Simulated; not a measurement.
A user runs the unnamed code on Cr2O3 (R-3c, 10 atoms in the cell) and asks whether the run is sound. The aim is a self-consistent single point with DFT, PBE, plane waves, PAW files.

Cell that was meant: a = 5.4316 Å, b = 5.4316 Å, c = 5.4316 Å, α = 55.75°, β = 55.75°, γ = 55.75°.

Part of the input:

Unnamed-code input:
```yaml
    - { symbol: O, position: [0.250000, 0.948305, 0.551695] }
    - { symbol: O, position: [0.750000, 0.051695, 0.448305] }
basis:
  ecutwfc: 50
kpoints:
  mp_grid:
    grid: [4, 4, 4]
```

The program printed (abridged):

```
   [... lines left out ...]
Magnetic group: BNS 167.103 (UNI 1333), of the structure as read, at distance tolerance 4.7e-5 Å
k-points: 13 of 64
Initial density: superposition of atomic densities (chi_scale 0.1, normalization cell, long waves kept (reshape's long-wave potential 0.00 eV rms))
Starting moments: Σ|m| = 12 μB on 4 of 10 sites
Initial wavefunctions: pseudopotential atomic-orbital guess
Eigensolver: davidson
Functional: x = pbe(κ = 0.804, μ = 0.2195149727645171), c = pbe(β = 0.06672455060314922)
SCF iter   1: F=—  HF=-15426.042366 eV  |F-HF|=—  |Δ(HF+E_count)|=         —  Δρ=9.11e-1 (↑9.11e-1 ↓6.66e-1)  dr2=1.80e3  dr2_m=2.37e1  M=0.837 μB ∫|m|=0.883 μB  β_m=0.30  ethr=3.10e-3  ⟨swp⟩=1.0  Hψ=2126  notcnv=0
Mixer restart at iter 1: flushing history
all-band conjugate gradients solve this SCF's bands
preconditioner: auto → none
   [... lines left out ...]
SCF iter  13: F=—  HF=-13957.511346 eV  |F-HF|=—  |Δ(HF+E_count)|=   1.15e-9  Δρ=2.09e-7 (↑1.37e-7 ↓2.09e-7)  dr2=9.69e-11  dr2_m=1.05e-11  M=-0.000 μB ∫|m|=0.000 μB  β_m=1.00  ethr=2.02e-11  ⟨swp⟩=2.0  Hψ=2280  notcnv=0  defer=192
SCF iter  14: F=-13957.511346 eV  HF=-13957.511346 eV  |F-HF|=3.64e-12  |Δ(HF+E_count)|=  3.64e-12  Δρ=1.88e-7 (↑1.30e-7 ↓1.88e-7)  dr2=4.83e-11  dr2_m=1.20e-11  M=-0.000 μB ∫|m|=0.000 μB  ethr=1.00e-12  ⟨swp⟩=6.2  Hψ=5548  notcnv=0
SCF 1 converged in 14 iterations: F = -13957.511346 eV  dr2 = 4.83e-11
WARN: the starting moments were not kept: the SCF closed with an absolute magnetisation of 8.4e-6 μB, where they sum to 12 μB in size (4 sites) …
   [... lines left out ...]
Absolute magnetization: 0.0000 μB (∫|ρ↑−ρ↓|, with the PAW one-centre terms)
Free energy (F): -13957.511346 eV
Fermi energy:    28.569576 eV
   [... lines left out ...]
--- Stress (GPa, compression-positive) ---
    -3949.036312       0.000000       0.000000
        0.000000   -3949.036312      -0.000001
        0.000000      -0.000001   -3913.083869
  P = ⅓ Tr σ = -3937.0522 GPa (-39370.522 kbar)
  The stress holds no Pulay correction (an occupied level lies too near the plane-wave cutoff): it is that at fixed plane waves, as pw.x and ABINIT print it
```

Task: Can these results be used? Check the input.

Result: The run is not sound. The fault is this: a cutoff meant in Ry typed as a bare number, read as eV. A bare number is read in the key's own unit, and eV, Ry (13.6 eV) and Ha (27.2 eV) lie far apart, so the setting ends up far from the one that was meant. To fix it, convert the value to the unit that the key expects. The run converged in 14 iterations without an error; against the sound input the free energy rises by 296 eV/atom, the pressure goes from -5.70 to -3937 GPa, the largest force goes from 0.074 to 4.780 eV/Å and the size of the net moment goes from 1.20 to 0.00 μB/atom.

The sound input it was made from differs as follows (its 420 eV is a cutoff chosen in eV, not 50 Ry converted; other fixes are possible):
```diff
-  ecutwfc: 50
+  ecutwfc: 420.0
```

With that input, the run converged in 11 iterations: free energy E − TS (on the zero of these files) -16920.0536 eV; pressure -5.70 GPa; largest force (vector length) 0.074 eV/Å; size of the cell's spin moment 12.00 μB (DFT, PBE, plane waves, PAW files).

On the sound input: the starting cell comes from a database of computed structures (which also holds hypothetical and non-ambient phases and stackings), without a prior relaxation at this level. Its lattice was rescaled by a random factor within 2.5 % of one. The magnetic order is ferromagnetic, as typed (all four Cr moments parallel), whereas Cr2O3 is an antiferromagnet in its ground state, so the net moment is not that of the real material; other orders were not searched systematically. The program warned that, by what it read of turns of the moments, another magnetic order lies lower. With a pressure of about -6 GPa the cell is away from its equilibrium volume at this level. The unnamed code's pressure includes its estimate of the finite-basis (Pulay) stress.
